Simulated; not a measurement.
Consider a 16-atom cell of In(P,As,Sb) started in the zinc blende structure, site fractions P 0.375, As 0.250, Sb 0.375, short-range order -0.14 among the nearest mixed sites (0 is random, a negative value favours unlike neighbours), space group Cm at the end. Its start:

```
CELL_PARAMETERS angstrom
      0.00391     6.26569     6.26761
      6.26608     0.00545     6.26608
      6.26761     6.26569     0.00391
ATOMIC_POSITIONS crystal
  In 0.01863 0.01631 0.97636
  In 0.00680 0.99029 0.50680
  In 0.98980 0.50098 0.98428
  In 0.02041 0.48142 0.52041
  In 0.49586 0.98348 0.99586
  In 0.47636 0.01631 0.51863
  In 0.50950 0.51176 0.00950
  In 0.48428 0.50098 0.48980
  As 0.12390 0.12741 0.12940
  P  0.12107 0.12478 0.62107
  Sb 0.11728 0.62300 0.12737
  P  0.12480 0.62867 0.62480
  Sb 0.62514 0.11880 0.12514
  As 0.62940 0.12741 0.62390
  P  0.62941 0.62541 0.12941
  Sb 0.62737 0.62300 0.61728
```

The mixing enthalpy is taken against the end members in the zinc blende type, relaxed in the same cell and mesh.

The numbers are results of PBE (plane waves to 420 eV, PAW), not measurements. Scalar-relativistic, without spin–orbit coupling; with elements this heavy it can move edges by tenths of an eV. Its k-point mesh 4×4×4, Fermi–Dirac width 0.01 eV.

```json
[
 {"end member": "InP", "weight": "0.375", "volume per atom (Å³)": "26.46", "PBE gap (eV)": "0.44"},
 {"end member": "InAs", "weight": "0.250", "volume per atom (Å³)": "29.65", "PBE gap (eV)": "0.00"},
 {"end member": "InSb", "weight": "0.375", "volume per atom (Å³)": "36.43", "PBE gap (eV)": "0.00"}
]
```

Task: Predict the alloy's volume, bond lengths, mixing enthalpy and gap.

Result: 
- volume per atom = 30.87 Å³
- In–P bonds (within 1.22 times the sum of covalent radii) = 2.639 Å on average, from 2.575 to 2.700 (12)
- In–Sb bonds (within 1.22 times the sum of covalent radii) = 2.807 Å on average, from 2.782 to 2.834 (12)
- As–In bonds (within 1.22 times the sum of covalent radii) = 2.708 Å on average, from 2.674 to 2.742 (8)
- mixing enthalpy per site of the mixed sublattice = 87 meV
- departure of the mean lattice parameter from Vegard's line = under 0.15 %, inside the noise of the relaxations
- PBE gap over the mesh and listed points off it = closed or nearly so
